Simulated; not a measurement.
The starting structures come from a database of crystals and need not be the phases stable at ambient conditions.

Crystal: Al2Os (I4/mmm, not sure to be the ambient phase, 3 atoms a cell, 13.8 Å³ an atom); planes in its conventional cell.

The numbers are results of r2SCAN (plane waves, PAW), not measurements.

The gap is the functional's own. No spin-orbit coupling. Mid-gap values are interpolated on the energy grid. At each energy, κ is that of the slowest-decaying state on a coarse mesh of wavevectors in the plane, 10 × 4 for (100) and 10 × 10 for (001). A finer mesh can lower it, so the difference between the planes is rough.

```
plane  area of the cell (Å²)  mid-gap κ (1/Å)  largest κ in the gap (1/Å)
-----  ---------------------  ---------------  --------------------------
(100)                   26.2             0.13                        0.14
(001)                   10.0       (withheld)                  (withheld)
```

Q: The slowest decay depends on the direction. Supply the withheld values.

A: 
- (001), mid-gap κ (1/Å): 0.09
- (001), largest κ in the gap (1/Å): 0.11
